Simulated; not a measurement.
**Thickness series in hypothetical P6_3/mmc PtSe2**

Start from PtSe2 in the 2H-MoS2 type structure (space group P6_3/mmc, No. 194; a = 3.505 Å, c = 10.740 Å; a hypothetical phase, not in the database extracts checked; layered, stacked along the Cartesian z axis).

Free-standing slabs (3 atom(s) a layer) normal to the stacking axis with 15 Å of vacuum; in-plane cell relaxed.

Level of theory: Kohn–Sham DFT with the PBEsol-D3(BJ) functional, run with PAW and 420 eV plane waves, without spin-orbit coupling.

Notes on the quantities. layer's space group: with vacuum; excess energy per area of both faces: slab less bulk energy over the cell's area: twice a surface energy; uncertain by up to 0.2 J/m².

```csv
variant,layer's space group,in-plane lattice parameter a,excess energy per area of both faces,shortest interatomic distance,thickness between the outermost nuclei
base,–,3.505 Å,–,2.536 Å,–
1 layer,P-6m2 (No. 187),3.508 Å,1.30 J/m²,___,3.01 Å
2 layers,P-3m1 (No. 164),3.481 Å,1.3 J/m²,2.505 Å,8.55 Å
3 layers,P-6m2 (No. 187),3.493 Å,1.3 J/m²,2.501 Å,13.90 Å
4 layers,P-3m1 (No. 164),3.495 Å,1.2 J/m²,2.500 Å,___
```

Q: Fill in the withheld entries from the trend.

A: 
- 1 layer, shortest interatomic distance: 2.524 Å
- 4 layers, thickness between the outermost nuclei: 19.26 Å

The excess energy carries the mismatch between the slab's and the bulk's meshes. Stability against distortions was not tested. All final runs are without spin polarisation. In this hypothetical structure, unlike in its known 1T (CdI2-type) phase, PtSe2 has a high density of states at the Fermi level and may be magnetic at this level of theory.
